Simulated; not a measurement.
ScCl3 (R-3, No. 148) was calculated with HSE06 (plane waves, PAW).

Run with plane-wave cutoff 500 eV, 4×4×4 k mesh, gaussian smearing 0.02 eV, scalar-relativistic PAW data made under PBE.

Cell (relaxed with r²SCAN):

```cif
data_Cl18Sc6
_chemical_formula_sum 'Sc6 Cl18'
_space_group_name_H-M_alt 'R-3 :H'
_space_group_IT_number 148
_space_group_name_Hall '-R 3'
_cell_length_a 6.41239
_cell_length_b 6.41239
_cell_length_c 18.30075
_cell_angle_alpha 90.000
_cell_angle_beta 90.000
_cell_angle_gamma 120.000
loop_
_atom_site_label
_atom_site_type_symbol
_atom_site_symmetry_multiplicity
_atom_site_Wyckoff_symbol
_atom_site_fract_x
_atom_site_fract_y
_atom_site_fract_z
_atom_site_occupancy
Sc1 Sc 6 c 0.00000 0.00000 0.33335 1
Cl1 Cl 18 f 0.36182 0.00017 0.07740 1
```
(The calculation used a cell of 8 atoms; values per cell refer to that cell.)

Q: Estimate the band gap that the calculation returns.

A: 
band gap: 5.35 eV (on the SCF k mesh)

Note: the cell comes from a level without a dispersion term, which matters for the spacing of layers, chains or molecules; cell and atoms aren't relaxed at this level (largest force component 0.08 eV/Å); the cell has widely spaced layers and the level no dispersion term, so their spacing and the moduli can rest on weak binding.

The computed numbers hold no vibrational or temperature effects.

It cost very roughly 4 core-minutes of CPU time.
